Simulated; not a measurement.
An input for 4H silicon carbide (0 0 1) on 3C silicon carbide (1 1 1) (film strained to the substrate, started from cuts of the bulks and a machine-learned relaxation; metallic at this level, with no gap by band count; slabs C6Si6 and Si8C8, both stoichiometric, stacked without vacuum and with opposite polarity: a hypothetical interface, where silicon at one of the two boundaries relaxes to only two carbon neighbours):

Input:
```yaml
crystal:
  lattice:
    - [3.0971275, 0.0, -0.001539554]
    - [1.5485633, 2.6821914, -0.010335051]
    - [1.655370754, 0.988507087, 35.309633896]
  atoms:
    - { symbol: C, position: [0.950285401, -0.064925545, 0.036879823] }
    - { symbol: C, position: [0.246848474, 0.255693379, 0.108219737] }
    - { symbol: C, position: [0.543329381, 0.577833622, 0.179670907] }
    - { symbol: C, position: [0.857388846, 0.881506718, 0.251436043] }
    - { symbol: C, position: [0.18940672, 0.165793449, 0.323448056] }
    - { symbol: C, position: [0.502987878, 0.480803656, 0.39996793] }
    - { symbol: Si, position: [0.653007047, 0.560444841, 0.012539221] }
    - { symbol: Si, position: [0.922273549, -0.073249062, 0.089313787] }
    - { symbol: Si, position: [0.21703933, 0.250070943, 0.161431027] }
    - { symbol: Si, position: [0.529258403, 0.555477035, 0.233045432] }
    - { symbol: Si, position: [0.860364682, 0.840983194, 0.304498913] }
    - { symbol: Si, position: [0.191959319, 0.125559708, 0.375044612] }
    - { symbol: Si, position: [0.275496841, 0.852388925, 0.500874853] }
    - { symbol: Si, position: [0.277076049, 0.751461626, 0.643793771] }
    - { symbol: Si, position: [0.611506704, 0.126498507, 0.572233908] }
    - { symbol: Si, position: [-0.117292717, 0.694194564, 0.431136313] }
    - { symbol: C, position: [0.281672661, 0.802247387, 0.553823267] }
    - { symbol: C, position: [0.257562412, 0.735397402, 0.697333745] }
    - { symbol: C, position: [0.614734952, 0.09209751, 0.625768044] }
    - { symbol: C, position: [-0.051348597, 0.525469166, 0.481880904] }
    - { symbol: Si, position: [0.211176082, 0.718094933, 0.787219612] }
    - { symbol: Si, position: [0.127121271, 0.710297983, 0.931775944] }
    - { symbol: Si, position: [0.503521079, 1.04587591, 0.859210168] }
    - { symbol: Si, position: [0.917139928, 0.39668346, 0.715483489] }
    - { symbol: C, position: [0.178461297, 0.716753586, 0.840628133] }
    - { symbol: C, position: [0.101905327, 0.695748472, 0.983761379] }
    - { symbol: C, position: [0.469069588, 1.047992442, 0.912384815] }
    - { symbol: C, position: [0.885899794, 0.389465141, 0.769063052] }
basis:
  ecutwfc: 420
  ecutrho_ratio: 4
  xc_grid: 2
kpoints:
  mp_grid: { grid: [9, 9, 1] }
hamiltonian:
  xc: pbe
  dispersion: none
  pseudopotentials: { kind: paw }
scf:
  n_extra_bands: 22
  occupations: { method: fermi_dirac, width: 0.05 }
output:
  forces: true
  stress: true
  eigenstates:
    kpoints:
      - [0, 0, 0]
      - [0.5, 0, 0]
      - [0, 0.5, 0]
      - [0.5, 0.5, 0]
    e_range: [-3.5, 3.5]
    localisation: true
relax:
  f_tol: 0.04
  max_steps: 70
  cell: { fix: [a, b, gamma], stress_tol: 0.3 }
```

Computed with PBE (plane waves to 420 eV, PAW). Scalar-relativistic, without spin–orbit coupling; the runs are not spin-polarised. Its k-point mesh 9×9×1, Fermi–Dirac width 0.05 eV.

Question: What does the end of the output print (band table and long remarks left out, numbers rounded to eight decimals)?

Answer: 
```
SCF converged after 8 iterations
Free energy (F): -12415.069768 eV
Harris-Foulkes:  -12415.069768 eV  (|F-HF|=7.67e-9)
Internal energy: -12415.059211 eV  (E = F + TS)
E sigma→0 (E₀):  -12415.064489 eV
Entropy (-TS):   -0.010557 eV (-0.377 meV/atom)
Fermi energy:    10.329428 eV
--- Per-component energies (eV) ---
  E_band       = 376.185918
  E_kinetic    = 1888.413465
  E_local      = -2061.981031  (includes V_loc(G=0)·N_el)
  E_nonlocal   = 724.131431
  E_hartree    = 738.993864
  E_xc         = -1472.267082
  E_vxc        = -1524.940025  (∫ρ·V_xc dr)
  E_paw        = -8567.760124  (= ΣΔE_a)
  E_vpaw       = -127.424848  (= ΣTr[D̂ρ^β])
  E_aug_tail   = 0.000169  (compensation charges beyond the density's cutoff)
  E_ewald      = -3664.589902
  E_smearing   = -0.010557  (= −TS)
  E_closure    = 0.000000  (closes the sum)
  Σ components = -12415.069768   (vs F -12415.069768, Δ=0.00e0)
--- Forces (eV/Å), atoms counted from 1 ---
  atom   1  C     -0.00032190     0.00224749     0.00239568
  atom   2  C      0.00072229     0.00029972     0.00077701
  atom   3  C     -0.00034576    -0.00019489    -0.00144633
  atom   4  C     -0.00003087    -0.00052621    -0.00372672
  atom   5  C      0.00028589    -0.00065759    -0.00878007
  atom   6  C      0.00060154    -0.00039825    -0.02120164
  atom   7  Si     0.00491783    -0.00115969    -0.00446345
  atom   8  Si    -0.00282922    -0.00028713     0.00308711
  atom   9  Si    -0.00057369     0.00042219    -0.00198349
  atom  10  Si    -0.00025634     0.00032233     0.00430658
  atom  11  Si    -0.00050412     0.00066010     0.00628989
  atom  12  Si    -0.00042581    -0.00002117     0.00536127
  atom  13  Si     0.00015385     0.00018078    -0.00353158
  atom  14  Si     0.00061811    -0.00037814    -0.00549237
  atom  15  Si     0.00064243    -0.00056822    -0.00656481
  atom  16  Si    -0.00018188     0.00006015     0.00571983
  atom  17  C     -0.00039180     0.00039057     0.00646096
  atom  18  C     -0.00031771     0.00055381     0.00451610
  atom  19  C     -0.00055022     0.00051480     0.00417429
  atom  20  C     -0.00068778     0.00021114     0.01559262
  atom  21  Si     0.00047774    -0.00004518    -0.00568110
  atom  22  Si    -0.00062878    -0.00112768     0.00415997
  atom  23  Si     0.00021463    -0.00025841    -0.00090398
  atom  24  Si     0.00076905    -0.00055404    -0.00583249
  atom  25  C      0.00035782     0.00144275     0.00482305
  atom  26  C     -0.00195301    -0.00111484    -0.00031653
  atom  27  C      0.00030107    -0.00015571    -0.00435099
  atom  28  C     -0.00006307     0.00014071     0.00660911
  max |Σ_I F_I| component: 2.06e-6 eV/Å
--- Stress (GPa, compression-positive) ---
        1.288814      -0.972462       0.113175
       -0.972462       2.454020      -0.099436
        0.113175      -0.099438       0.095309
  P = ⅓ Tr σ = 1.2794 GPa (12.794 kbar)
--- Relaxed structure (18 steps of the walk, 16 accepted, 1 SCFs on fresh bases) ---
  F+E_penalty+E_count = -12415.06976755 eV   max|allowed force component| = 2.120e-2 eV/Å   (the final SCF, on the basis selected at the relaxed cell)
  cell:  # Å, volume = 295.6454 Å³
    - [3.09651282, 0.00061022, 0.06171817]
    - [1.54857285, 2.68218192, -0.01131758]
    - [2.37658755, 0.56045090, 35.63933067]
  atoms:
    - { symbol: C, position: [0.81785440, -0.08703860, 0.03115965] }
    - { symbol: C, position: [0.23989036, 0.14723660, 0.09998331] }
    - { symbol: C, position: [0.49854975, 0.48383066, 0.17109569] }
    - { symbol: C, position: [0.76061515, 0.81735230, 0.24213913] }
    - { symbol: C, position: [0.02265537, 0.15090657, 0.31317061] }
    - { symbol: C, position: [0.28503766, 0.48448918, 0.38379199] }
    - { symbol: Si, position: [0.66290448, 0.48954172, 0.00893809] }
    - { symbol: Si, position: [0.92551632, -0.18699915, 0.08227050] }
    - { symbol: Si, position: [0.18310497, 0.15038358, 0.15331005] }
    - { symbol: Si, position: [0.44509311, 0.48397754, 0.22434907] }
    - { symbol: Si, position: [0.70712320, 0.81752579, 0.29539911] }
    - { symbol: Si, position: [-0.03098548, 0.15112149, 0.36650801] }
    - { symbol: Si, position: [0.49297650, 0.81822937, 0.50858630] }
    - { symbol: Si, position: [0.34987352, 0.81873024, 0.65094796] }
    - { symbol: Si, position: [0.75468209, 0.15183078, 0.57981504] }
    - { symbol: Si, position: [0.23099609, 0.48468005, 0.43755137] }
    - { symbol: C, position: [0.43920108, 0.81845248, 0.56200455] }
    - { symbol: C, position: [0.29626238, 0.81893831, 0.70425271] }
    - { symbol: C, position: [0.70087785, 0.15202461, 0.63330653] }
    - { symbol: C, position: [0.17685339, 0.48486416, 0.49140458] }
    - { symbol: Si, position: [0.20697621, 0.81922263, 0.79321705] }
    - { symbol: Si, position: [0.06101183, 0.82331014, 0.93550249] }
    - { symbol: Si, position: [0.46902233, 1.15257179, 0.86438568] }
    - { symbol: Si, position: [0.94504635, 0.48565227, 0.72209754] }
    - { symbol: C, position: [0.15360107, 0.81912376, 0.84652463] }
    - { symbol: C, position: [0.10911953, 0.66538934, 0.98668046] }
    - { symbol: C, position: [0.41268884, 1.15545834, 0.91790741] }
    - { symbol: C, position: [0.89130336, 0.48585301, 0.77556737] }
```

Cost: around 40 core-minutes (rough).
